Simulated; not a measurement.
WC: Mo on a W site, symmetric start

The parent structure is a 28-atom supercell of WC (space group P-6m2, No. 187; a = 2.898 Å, c = 2.828 Å) at its relaxed geometry.

Perturbation: a neutral Mo on a W site, symmetric start, atoms relaxed at fixed cell.

Method: Kohn–Sham DFT with the PBEsol functional, run with PAW and 420 eV plane waves, no spin-orbit coupling. Γ-centred 6×7×4 mesh, Fermi–Dirac width 0.05 eV.

```yaml
energy_gained_by_relaxation: 0.00 eV
mean_distance_from_the_defect_site_to_its_nearest_host_atoms: 2.19 Å (base 2.19 Å)
```

In so small a cell the defect repeats every few ångströms: this is an ordered compound, not a dilute defect. The Mo started exactly on the W site. The defect cell has no symmetry (P1) that could hold the atoms in place, yet none moved by more than about 0.004 Å. The final runs are not spin-polarised. The defect cell is not spin-polarised.
